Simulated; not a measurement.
Carrier doping in TiO2

The parent structure is TiO2 in the anatase structure (space group I4_1/amd, No. 141).

```xyz
6
Lattice="-1.8849 1.8849 4.7761 1.8849 -1.8849 4.7761 1.8849 1.8849 -4.7761" Properties=species:S:1:pos:R:3 pbc="T T T"
Ti     0.0000     1.8849     2.3880
Ti     0.0000     0.0000     0.0000
O      0.0000     1.8849     4.3703
O      0.0000     0.0000     7.5699
O      0.0000     1.8849     0.4058
O      0.0000     0.0000     1.9823
```

Carriers are added at fixed cell with a uniform background; the Fermi–Dirac width is that of 300 K.

The values are results of PBEsol/PAW, without spin-orbit coupling, not measurements.

Notes on the quantities. Fermi level from band edge: Fermi level relative to the doped band's edge (positive inside the band; to 0.05 eV).

```json
[
 {"variant": "undoped", "Fermi level from band edge": "–", "gap between the host's bands": "2.11 eV"},
 {"variant": "electrons 2.0×10^21 cm⁻³", "Fermi level from band edge": "+0.50 eV", "gap between the host's bands": "2.20 eV"},
 {"variant": "electrons 7.0×10^21 cm⁻³", "Fermi level from band edge": "+0.80 eV", "gap between the host's bands": "2.43 eV"},
 {"variant": "electrons 1.0×10^22 cm⁻³", "Fermi level from band edge": "+0.85 eV", "gap between the host's bands": "2.56 eV"},
 {"variant": "electrons 2.0×10^22 cm⁻³", "Fermi level from band edge": "+1.00 eV", "gap between the host's bands": "2.92 eV"},
 {"variant": "holes 2.0×10^21 cm⁻³", "Fermi level from band edge": "+0.10 eV", "gap between the host's bands": "2.14 eV"},
 {"variant": "holes 7.0×10^21 cm⁻³", "Fermi level from band edge": "+0.25 eV", "gap between the host's bands": "2.21 eV"},
 {"variant": "holes 1.0×10^22 cm⁻³", "Fermi level from band edge": "+0.30 eV", "gap between the host's bands": "2.26 eV"},
 {"variant": "holes 2.0×10^22 cm⁻³", "Fermi level from band edge": "+0.45 eV", "gap between the host's bands": "2.45 eV"}
]
```

Charged cell with a jellium background: band edges are those of the host's band count, energies are not comparable with the neutral cell, and many-body gap narrowing is missing. No phonon test of stability was made. The base started in C2/c and relaxed to I4_1/amd at this level. All final runs are without spin polarisation.
